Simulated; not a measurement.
Structures of equal composition on the (115) surface of silicon: 2 pairs of surface atoms bonded, C on one of 6 surface atoms, no caps; 2 pairs of surface atoms bonded, C on one of 6 atoms under the surface, no caps. The slabs share one bottom face, and each structure is named by its start. These are constructed structures in small cells; real faces may alloy, dewet or reconstruct in larger ones, and not all known structures of the face are among them. Fermi-Dirac smearing of 0.025 eV. Bottom of the slabs: built like the top, H on every dangling bond, free. Relaxed from the named starts with such symmetry as they have, on meshes of like density; energies extrapolated to zero smearing; spin only where a row says so; no spin-orbit coupling, no U. Brackets mark spin-polarised runs, whose order is one that fits the cell. Where a second, spin-polarised start was run, the lower counts.

All values below come from PBE (plane waves to 420 eV, PAW).

### Question
Each slab spans two 1x1 cells and holds one C atom, so energies per 1x1 cell are half of those per C atom. Order them by energy per 1x1 cell (lowest first) at the level PBE.

### Answer
2 pairs of surface atoms bonded, C on one of 6 surface atoms, no caps (0.000 eV, gap 0.77 eV on the mesh), 2 pairs of surface atoms bonded, C on one of 6 atoms under the surface, no caps (0.540 eV (1 Si–Si bonds formed), gap 0.38 eV on the mesh)
